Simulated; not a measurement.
The parent structure is SnO (space group P4/nmm, No. 129; a = 3.769 Å, c = 4.557 Å; layered, stacked along the Cartesian z axis; relaxed with 0.1 eV smearing).

The values are results of PBEsol-D3(BJ), spin-orbit coupling left out, not measurements.

For the base:

| Item | Value |
|---|---|
| Pressure | 0.0 GPa |

Now apply this change: every lattice vector is stretched by 3.00 %, atoms relaxed at fixed cell.

### Question
How does this affect the pressure?

### Answer
The pressure (mean of the normal stresses, compression positive) goes from zero to -4.3 GPa.

### Question
Predict the new energy relative to the base.

### Answer
The energy increases by 22 meV/atom.

### Question
Estimate the effect on the largest internal atomic displacement.

### Answer
The largest internal atomic displacement comes out as 0.065 Å.

The cells carry an imposed strain or load. No phonon test of stability was made. The final runs are not spin-polarised.
